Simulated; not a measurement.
PbTe (within 0.1 Å of Fm-3m, No. 225, 8 atoms in the cell; start mp-1079574; relaxed to rock salt, the ambient-pressure phase): equilibrium volume per atom by level of theory

No measured value is used here.

```csv
level (code),value (Å³/atom)
PBE,35.44
r²SCAN,34.88
r²SCAN-D4,34.45
r²SCAN+rVV10,34.17
```

Density-functional levels without +SOC have no spin–orbit coupling. The program's density-functional and Hartree–Fock values are scalar-relativistic unless marked +SOC, with PAW data made under PBE.

A start named mp-… is a Materials Project structure, which need not be a measured phase.

The program is a first-principles code.
